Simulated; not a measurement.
Starting geometry of a relaxation of a model of amorphous Zr$_{20}$O$_{43}$Mo, as a machine-learned potential (CHGNet) left it. It is a model cell: composition and starting density were chosen by hand, and all elements were melted together.

```
MoZr20O43
1.0
    9.38909     0.00000     0.00000
    0.00000     9.38909     0.00000
    0.00000     0.00000     9.38909
Zr O Mo
20 43 1
Direct
  0.16145   0.20077   0.19586
  0.04913   0.04479   0.56327
  0.94417   0.43149   0.47266
  0.85150   0.40736   0.14428
  0.22245   0.70580   0.57517
  0.28828   0.34629   0.50548
  0.90237   0.66958   0.80834
  0.09919   0.29205   0.83989
  0.39239   0.94824   0.35315
  0.69881   0.19784   0.38032
  0.65618   0.75352   0.09429
  0.78200   0.84297   0.47356
  0.04161   0.76698   0.23901
  0.47793   0.09565   0.02582
  0.16242   0.91841   0.95254
  0.50802   0.84688   0.73426
  0.60674   0.53293   0.49120
  0.64589   0.26247   0.73202
  0.81555   0.99356   0.86250
  0.34429   0.59064   0.19487
  0.80212   0.58151   0.02073
  0.77846   0.31354   0.56906
  0.21772   0.10704   0.42161
  0.03659   0.83366   0.45863
  0.99035   0.47643   0.80338
  0.10440   0.98336   0.16463
  0.58193   0.47433   0.72819
  0.74423   0.43594   0.34409
  0.49748   0.59381   0.01439
  0.38107   0.93276   0.89571
  0.13410   0.51648   0.52328
  0.36873   0.65543   0.76567
  0.10600   0.75775   0.75790
  0.51568   0.28858   0.50043
  0.46872   0.85454   0.17037
  0.54238   0.61262   0.28185
  0.51289   0.28888   0.91824
  0.86151   0.05787   0.45602
  0.82085   0.21200   0.84608
  0.02025   0.30287   0.04855
  0.69859   0.23680   0.17081
  0.94389   0.84153   0.96705
  0.83148   0.61459   0.56508
  0.60010   0.99539   0.40663
  0.25956   0.74504   0.34149
  0.61104   0.04217   0.73930
  0.23889   0.14908   0.98528
  0.38840   0.54382   0.51281
  0.27160   0.39323   0.28266
  0.05738   0.05959   0.79196
  0.98654   0.55721   0.26617
  0.29588   0.35903   0.73698
  0.19299   0.72769   0.07726
  0.27124   0.45302   0.98944
  0.86289   0.88691   0.67624
  0.39128   0.12753   0.21762
  0.68191   0.77231   0.85552
  0.97341   0.27693   0.31258
  0.07243   0.26425   0.59829
  0.59910   0.74984   0.55377
  0.34892   0.89149   0.57562
  0.66976   0.97765   0.02993
  0.81079   0.79815   0.25703
  0.41520   0.48749   0.86342
```

Calculation: PBE, scalar-relativistic without spin-orbit coupling (plane waves to 420 eV, PAW). Sampling: the zone centre alone; Fermi-Dirac width 0.02 eV; no spin polarisation. The cell may change its volume and shape.

Neighbours within Zr-Zr 3.41 Å, Zr-O 2.66 Å, Zr-Mo 3.22 Å, O-O 1.58 Å, O-Mo 2.42 Å, Mo-Mo 3.04 Å count as bonded. Two cations that share two anions don't count as bonded, nor two that share one unless they lie closer than Zr-Zr 3.32 Å, Zr-Mo 3.14 Å, Mo-Mo 2.95 Å.

Problem. What does the relaxation do?

Solution. The energy falls by 23 meV/atom in 18 steps, and the largest force component goes from 0.60 to 0.021 eV/Å. The run converged. The volume changes by -4.2 %, to 793.0 Å³ (the energy change holds a step of up to some meV/atom where a fresh plane-wave basis is taken at the new cell). Stress components of up to 0.0 GPa stay. Mean coordination at one set of cut-offs (metal atoms count anions alone where O, N, F or Cl are present): Zr 6.55 to 6.70, O 3.19 to 3.26, Mo 6.00 to 6.00.

Problem. How do the atoms move (Å, apart from the cell's own change and a common shift)?

Solution. 
```
atom     dx     dy     dz
----  -----  -----  -----
O54   -0.21  -0.08  -0.40
O48    0.02   0.07  -0.38
Zr20   0.08   0.19   0.31
O52    0.17  -0.23  -0.20
O30   -0.04  -0.26   0.05
O58    0.24   0.12   0.02
O41    0.26   0.01   0.00
O36    0.23   0.07  -0.08
O46   -0.18   0.01   0.17
Zr14  -0.09  -0.22  -0.03
O45   -0.07   0.19   0.10
O49    0.07   0.04  -0.19
Zr4    0.19  -0.05   0.02
O47    0.12  -0.09  -0.10
O39   -0.16   0.00   0.06
O25   -0.04  -0.03  -0.17
Zr8    0.11   0.01  -0.13
O32   -0.02  -0.08  -0.13
O40    0.05  -0.10  -0.11
O29   -0.13  -0.04   0.03
O61   -0.08   0.07   0.08
Mo64   0.03  -0.09   0.08
O53   -0.01  -0.09   0.09
O42   -0.03  -0.03   0.12
O37   -0.04   0.03   0.11
O62   -0.01  -0.04   0.11
O55   -0.06   0.08   0.05
Zr18  -0.11   0.00   0.02
Zr19  -0.07   0.01   0.09
O56    0.09   0.06  -0.02
O51    0.01   0.07   0.09
Zr3    0.00   0.04   0.10
Zr9    0.00   0.08   0.07
Zr16  -0.04  -0.10   0.01
Zr11   0.06  -0.06   0.06
Zr6    0.01  -0.03  -0.09
Zr2   -0.06  -0.06   0.05
O35   -0.08   0.02   0.04
O23    0.05   0.08   0.01
O28    0.09   0.02   0.01
Zr1    0.07   0.03  -0.05
O33   -0.05   0.07   0.02
Zr13  -0.06   0.06  -0.01
O34    0.01   0.04  -0.07
O24   -0.07   0.02   0.04
Zr15  -0.01  -0.08  -0.03
O38    0.01   0.08  -0.01
O43   -0.03   0.06   0.03
O50   -0.05   0.02   0.05
O44    0.00   0.03   0.07
O27   -0.05   0.04  -0.03
Zr12  -0.04   0.06   0.02
O22   -0.04   0.00   0.05
Zr5   -0.03   0.01   0.06
O31    0.06  -0.01  -0.01
Zr7   -0.06  -0.02   0.00
O26    0.05   0.02  -0.02
Zr17   0.03  -0.04  -0.02
O60   -0.05   0.00  -0.01
O63   -0.01   0.04   0.04
Zr10  -0.02   0.04  -0.02
O21    0.04  -0.03  -0.01
O59   -0.03  -0.03  -0.01
O57   -0.01  -0.02   0.02
```
